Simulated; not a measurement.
```yaml
crystal:
  lattice:
    - [5.64692, -0.00007, 0.04732]
    - [-0.00009, 5.64709, 0.01881]
    - [-0.69575, -1.31456, 28.74531]
  atoms:
    - { symbol: C, position: [0.80718, 0.57411, 0.04877] }
    - { symbol: C, position: [0.42046, 0.79327, 0.04601] }
    - { symbol: C, position: [0.62323, 0.18947, 0.05139] }
    - { symbol: C, position: [0.20781, 0.38101, 0.05153] }
    - { symbol: C, position: [0.02312, 0.00407, 0.04996] }
    - { symbol: C, position: [0.60998, 0.66411, 0.01617] }
    - { symbol: C, position: [0.23724, 0.94256, 0.01904] }
    - { symbol: C, position: [0.40774, 0.27068, 0.02537] }
    - { symbol: C, position: [0.97165, 0.40348, 0.01973] }
    - { symbol: C, position: [0.84550, 0.13921, 0.02111] }
    - { symbol: C, position: [0.92060, 0.30301, 0.11355] }
    - { symbol: C, position: [0.51765, 0.50494, 0.11224] }
    - { symbol: C, position: [0.72407, 0.89942, 0.11135] }
    - { symbol: C, position: [0.32515, 0.10075, 0.11291] }
    - { symbol: C, position: [0.12004, 0.70371, 0.11109] }
    - { symbol: C, position: [0.71367, 0.39690, 0.08305] }
    - { symbol: C, position: [0.31148, 0.59932, 0.07947] }
    - { symbol: C, position: [0.52688, 0.99282, 0.08069] }
    - { symbol: C, position: [0.12197, 0.19635, 0.08413] }
    - { symbol: C, position: [0.92074, 0.79329, 0.07869] }
    - { symbol: C, position: [0.82640, 0.61640, 0.17434] }
    - { symbol: C, position: [0.42655, 0.81561, 0.17428] }
    - { symbol: C, position: [0.62660, 0.21570, 0.17450] }
    - { symbol: C, position: [0.22637, 0.41620, 0.17448] }
    - { symbol: C, position: [0.02655, 0.01505, 0.17439] }
    - { symbol: C, position: [0.62377, 0.70939, 0.14307] }
    - { symbol: C, position: [0.22441, 0.90819, 0.14318] }
    - { symbol: C, position: [0.42401, 0.30963, 0.14360] }
    - { symbol: C, position: [0.02380, 0.51049, 0.14340] }
    - { symbol: C, position: [0.82406, 0.10775, 0.14348] }
    - { symbol: C, position: [0.93144, 0.32917, 0.23653] }
    - { symbol: C, position: [0.53184, 0.52909, 0.23651] }
    - { symbol: C, position: [0.73127, 0.92930, 0.23652] }
    - { symbol: C, position: [0.33100, 0.12928, 0.23653] }
    - { symbol: C, position: [0.13178, 0.72905, 0.23651] }
    - { symbol: C, position: [0.72954, 0.42242, 0.20545] }
    - { symbol: C, position: [0.32963, 0.62237, 0.20546] }
    - { symbol: C, position: [0.52830, 0.02266, 0.20547] }
    - { symbol: C, position: [0.12856, 0.22244, 0.20546] }
    - { symbol: C, position: [0.92890, 0.82250, 0.20548] }
    - { symbol: C, position: [0.83721, 0.64244, 0.29857] }
    - { symbol: C, position: [0.43665, 0.84252, 0.29868] }
    - { symbol: C, position: [0.63563, 0.24263, 0.29861] }
    - { symbol: C, position: [0.23660, 0.44266, 0.29865] }
    - { symbol: C, position: [0.03606, 0.04264, 0.29866] }
    - { symbol: C, position: [0.63418, 0.73578, 0.26759] }
    - { symbol: C, position: [0.23382, 0.93588, 0.26761] }
    - { symbol: C, position: [0.43383, 0.33594, 0.26756] }
    - { symbol: C, position: [0.03430, 0.53567, 0.26755] }
    - { symbol: C, position: [0.83361, 0.13602, 0.26760] }
    - { symbol: C, position: [0.94176, 0.35542, 0.36019] }
    - { symbol: C, position: [0.54104, 0.55718, 0.36040] }
    - { symbol: C, position: [0.74163, 0.95532, 0.36104] }
    - { symbol: C, position: [0.34284, 0.15426, 0.36105] }
    - { symbol: C, position: [0.13990, 0.75806, 0.36104] }
    - { symbol: C, position: [0.73871, 0.44921, 0.32944] }
    - { symbol: C, position: [0.33817, 0.65014, 0.32974] }
    - { symbol: C, position: [0.53931, 0.04862, 0.32986] }
    - { symbol: C, position: [0.13971, 0.24853, 0.32968] }
    - { symbol: C, position: [0.93863, 0.84957, 0.32980] }
    - { symbol: C, position: [0.83478, 0.67282, 0.42247] }
    - { symbol: C, position: [0.44232, 0.86814, 0.42593] }
    - { symbol: C, position: [0.66199, 0.26772, 0.42124] }
    - { symbol: C, position: [0.24282, 0.47072, 0.41917] }
    - { symbol: C, position: [0.05206, 0.07192, 0.42559] }
    - { symbol: C, position: [0.63861, 0.76439, 0.39242] }
    - { symbol: C, position: [0.24447, 0.96239, 0.39384] }
    - { symbol: C, position: [0.44682, 0.36185, 0.39071] }
    - { symbol: C, position: [0.03849, 0.56410, 0.39074] }
    - { symbol: C, position: [0.85081, 0.15936, 0.39189] }
    - { symbol: C, position: [0.98420, 0.44927, 0.48200] }
    - { symbol: C, position: [0.51005, 0.49477, 0.47743] }
    - { symbol: C, position: [0.76301, 0.00286, 0.48445] }
    - { symbol: C, position: [0.39985, 0.27203, 0.47710] }
    - { symbol: C, position: [0.11070, 0.70630, 0.48460] }
    - { symbol: C, position: [0.75222, 0.47478, 0.45389] }
    - { symbol: C, position: [0.33603, 0.66248, 0.45487] }
    - { symbol: C, position: [0.55839, 0.07847, 0.45645] }
    - { symbol: C, position: [0.15520, 0.29054, 0.45441] }
    - { symbol: C, position: [0.93985, 0.86633, 0.45712] }
    - { symbol: Pb, position: [0.81928, 0.23242, 0.55590] }
    - { symbol: Pb, position: [0.24558, 0.74390, 0.56597] }
    - { symbol: Ti, position: [0.79809, 0.72936, 0.64909] }
    - { symbol: Ti, position: [0.29078, 0.21962, 0.64804] }
    - { symbol: O, position: [0.84094, 0.74128, 0.58909] }
    - { symbol: O, position: [0.24140, 0.17153, 0.58671] }
    - { symbol: O, position: [0.04550, 0.97894, 0.66579] }
    - { symbol: O, position: [0.54172, 0.47588, 0.65826] }
    - { symbol: O, position: [0.54111, 0.97869, 0.66039] }
    - { symbol: O, position: [0.04515, 0.47599, 0.66217] }
    - { symbol: Pb, position: [0.79620, 0.24325, 0.71447] }
    - { symbol: Pb, position: [0.30270, 0.73249, 0.71472] }
    - { symbol: Ti, position: [0.80067, 0.76229, 0.79643] }
    - { symbol: Ti, position: [0.30969, 0.24838, 0.79802] }
    - { symbol: O, position: [0.79137, 0.74276, 0.73577] }
    - { symbol: O, position: [0.30599, 0.24572, 0.73748] }
    - { symbol: O, position: [0.05184, 0.00926, 0.81064] }
    - { symbol: O, position: [0.55397, 0.51293, 0.81215] }
    - { symbol: O, position: [0.55311, 0.00931, 0.81071] }
    - { symbol: O, position: [0.05000, 0.51414, 0.81050] }
    - { symbol: Pb, position: [0.81988, 0.29475, 0.86700] }
    - { symbol: Pb, position: [0.29426, 0.75331, 0.86397] }
    - { symbol: Ti, position: [0.83932, 0.81440, 0.96064] }
    - { symbol: Ti, position: [0.33284, 0.20689, 0.94698] }
    - { symbol: O, position: [0.86641, 0.73874, 0.89997] }
    - { symbol: O, position: [0.27311, 0.29735, 0.88962] }
    - { symbol: O, position: [0.18331, 0.90831, 0.97281] }
    - { symbol: O, position: [0.48693, 0.44504, 0.99249] }
    - { symbol: O, position: [0.58973, 0.03945, 0.93976] }
    - { symbol: O, position: [0.00280, 0.48005, 0.97502] }
```

The first 80 atoms are the substrate (C-dia), the rest the film (PbTiO3-t).

Methods: PBE (plane waves to 420 eV, PAW); HSE06 (plane waves to 420 eV, PAW). Geometries and values that name no level are of the first. Scalar-relativistic, without spin–orbit coupling. Its k-point mesh 4×4×1, Fermi–Dirac width 0.05 eV. HSE06 ran on meshes of its own (9×9×9, 4×4×4); its edges and gaps are taken over the mesh and over extra points off it, mostly where PBE has its edges.

Describe the bonding at the interfaces and give the band alignment.

A periodic stack without vacuum, tetragonal PbTiO3 (0 0 1) on diamond (0 0 1) (film strained to the substrate, faces as cut): substrate slab C80, film Pb6Ti6O18, surface cells [[-3, -1], [-1, -2]] and [[-1, 1], [-1, -1]], film strained by +4.0 and +4.0 %, faces C/C and Pb/O as cut (like faces can put a slab off its formula).
| Item | Value |
|---|---|
| interface area | 31.9 Å² |
| period | 28.75 Å |
| gaps between the outermost planes at the two interfaces | 2.05 and 0.68 Å |
| C–Ti contacts across the interfaces within 1.22 times the sum of covalent radii | 5, mean 2.51 Å |
| C–O contacts across the interfaces within 1.22 times the sum of covalent radii | 4, mean 1.44 Å |
| C–Pb contacts across the interfaces within 1.22 times the sum of covalent radii | 3, mean 2.51 Å |
| two interfaces | unlike, so that offsets are their mean |
| Fermi level over the substrate's valence edge (PBE) | +0.54 eV |
| valence offset, film less substrate (PBE, at the middle of a substrate layer that carries a field) | -0.45 eV |
| conduction offset (PBE, at the middle of a substrate layer that carries a field) | -2.69 eV |
| valence offset, film less substrate (HSE06 edges on the PBE line-up, at the middle of a substrate layer that carries a field) | -0.50 eV |
| conduction offset (HSE06 edges on the PBE line-up, at the middle of a substrate layer that carries a field) | -2.66 eV |
| spin-polarised check at this geometry | falls back to no moment |
| slope of the mean potential energy in the substrate | -5.0 MV/cm × e |
| levels of the stack inside the substrate's PBE gap at the listed points (of the film's bands or of the interfaces) | 57 |
